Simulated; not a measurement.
Consider Ti vacancy in TiPt3 (Pm-3m), neutral cell. The step: one Pt neighbour of the other sublattice jumps into the vacancy and becomes an antisite; the atom moves 2.64 Å along (0.47, 0.47, 0.00) of the unit cell; from a vacant Ti site with 12 nearest neighbours to a vacant Pt site with 12 nearest neighbours, Pt on the Ti site 2.79 Å away; the moving atom starts with neighbours 6 Pt at 2.79, 2 Pt at 2.80; 3 Ti at 2.79 Å and ends with 4 Pt at 2.76, 2 Pt at 2.83, 4 Pt at 2.90, Pt at 2.98 Å. A PBE band (plane-wave PAW, a 2×2×2 k-point mesh shifted by half a step, 32 host sites, 22 SCF runs with any check of the saddle's order, static, no finite-size correction) gives a forward barrier of 2.54 eV. The saddle point's order was not checked, and it lies on a symmetry element of the cell, where a band can be held. Forms of the defect that were not tried may lie lower.

Single points at the band's start and saddle point can refine it. Rough cost of one point, in units of the band's mean SCF on the same machine:

```csv
Level,Cost of one point
"PBE, a 4×4×4 k-point mesh shifted by half a step",about 7
"r2SCAN at 500 eV, a 2×2×2 k-point mesh shifted by half a step",about 3
```

Q: Which of these move the barrier by more than 0.1 eV, and how far does each move it?

A: Not one does. PBE, a 4×4×4 k-point mesh shifted by half a step: -0.03 eV; r2SCAN at 500 eV, a 2×2×2 k-point mesh shifted by half a step: -0.01 eV. Each functional is compared with PBE at the same k-points.

The program is an electronic-structure code.
